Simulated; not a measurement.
Input:

```xyz
5
Lattice="3.8824 0.0000 0.0000 0.0000 3.8824 0.0000 0.0000 0.0000 3.8393" Properties=species:S:1:pos:R:3 pbc="T T T"
Ca     0.0000     0.0000     0.0000
Ti     1.9412     1.9412     1.9196
O      0.0000     1.9412     1.9196
O      1.9412     1.9412     0.0000
O      1.9412     0.0000     1.9196
```

No spin polarisation.

Calculations: unnamed code, PBE, PAW, cutoff 420 eV, no spin-orbit coupling, earlier PAW set. Γ-centred 9×9×9 mesh, Fermi–Dirac width 0.05 eV.

Problem. What is the computed gap character?

Solution. Indirect, A → Γ.

Problem. Predict the space group.

Solution. P4/mmm (No. 123).

The cells carry an imposed strain or load. Whether these cells are dynamically stable was not tested. The final runs are not spin-polarised. The cell was made from CaTiO3 in the cubic perovskite structure (space group Pm-3m, No. 221; a model cell) by this change: uniaxial strain ε_zz = −1.11 %. Many cubic perovskites are stable only at high temperature; tilts and polar distortions were not tested.
